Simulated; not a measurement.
## Pressure series in MgH2

Base system: MgH2 in the rutile structure (space group P4_2/mnm, No. 136; a = 4.4762 Å, c = 3.0079 Å).

Cell and atoms are relaxed at each pressure.

Computed with DFT with PBEsol, PAW potentials and a 420 eV plane-wave cutoff, no spin-orbit coupling.

Notes on the quantities. enthalpy: H = E + PV relative to the base's energy.

| change | shortest interatomic distance | enthalpy |
|---|---|---|
| base | 192.8 pm | – |
| pressure 0.9 GPa | 191.4 pm | +0.06 eV/atom |
| pressure 2.1 GPa | 189.8 pm | +0.13 eV/atom |
| pressure 4.5 GPa | 186.9 pm | +0.27 eV/atom |
| pressure 9 GPa | [?] | +0.52 eV/atom |
| pressure 15 GPa | 178.0 pm | +0.84 eV/atom |
| pressure 30 GPa | [?] | +1.55 eV/atom |

**Question.** What belongs in the blanks?

**Answer.** 
- pressure 9 GPa, shortest interatomic distance: 182.5 pm
- pressure 30 GPa, shortest interatomic distance: 170.1 pm

Load acts through the strain it causes; cell and atoms are relaxed under it. Stability against distortions was not tested. No other phases were tried under pressure.
